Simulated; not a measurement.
AlAs (F-43m): electron mass 0.331 mₑ, hole mass 0.593 mₑ, dielectric constants ε∞ = 9.44 and ε₀ = 11.4, effective LO phonon energy 49 meV (band masses from r2SCAN with spin-orbit coupling, rigid bands run with cell and atoms relaxed with r2SCAN; dielectric constants and zone-centre modes from the program with LDA on its own relaxed cell).

Question: Estimate a shallow donor's binding energy, its radius and the Mott density in the hydrogenic model.

Answer: E_d = 13.606 eV × m/ε₀² = 34.7 meV and a = 0.0529 nm × ε₀/m = 1.82 nm; n^(1/3) a = 0.26 gives 2.9e18 cm⁻³. The orbit spans many cells, so the model is sensible.

Question: The gap is indirect, with electrons in the X valleys and holes at Γ. Bracket the binding energy of the indirect exciton.

Answer: The reduced mass is 0.212 mₑ, which gives 22.2 meV with ε₀ and 32.4 meV with ε∞. Both lie under the phonon energy, so the ions follow and the static value is the better guide.

Isotropic masses (harmonic means over directions) and a parabolic band; the masses carry the functional's gap error.
